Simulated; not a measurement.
The structure below was relaxed with Kohn–Sham DFT with the PBE functional, run with PAW and 420 eV plane waves, no spin-orbit coupling, earlier PAW set, at pressure 50 GPa.

Space group Pbcm (No. 57); a = 4.924 Å, b = 5.040 Å, c = 4.528 Å, α = β = γ = 90.00°

```json
[
 {"atom": "Zr", "site": "4d", "symmetry": "..m", "x": "0.2639", "y": "0.0288", "z": "0.2500"},
 {"atom": "O", "site": "4d", "symmetry": "..m", "x": "0.1218", "y": "0.4175", "z": "0.2500"},
 {"atom": "O", "site": "4c", "symmetry": "2..", "x": "0.5463", "y": "0.2500", "z": "0.0000"}
]
```

### Question
Write out a cell with all atoms.

### Answer
```xyz
12
Lattice="4.9241 0.0000 0.0000 0.0000 5.0404 0.0000 0.0000 0.0000 4.5282" Properties=species:S:1:pos:R:3 pbc="T T T"
Zr     1.2995     0.1449     1.1321
Zr     3.6245     2.6652     1.1321
Zr     3.6245     4.8955     3.3962
Zr     1.2995     2.3753     3.3962
O      0.5999     2.1042     1.1321
O      4.3242     4.6244     1.1321
O      4.3242     2.9362     3.3962
O      0.5999     0.4160     3.3962
O      2.2340     3.7803     2.2641
O      2.6901     1.2601     0.0000
O      2.6901     1.2601     2.2641
O      2.2340     3.7803     0.0000
```
This is the conventional cell.

Load acts through the strain it causes; cell and atoms are relaxed under it. Stability against distortions was not tested. Competing high-pressure phases were not computed. The cell was made from ZrO$_{2}$ (space group P2_1/c, No. 14) by this change: pressure 50 GPa.
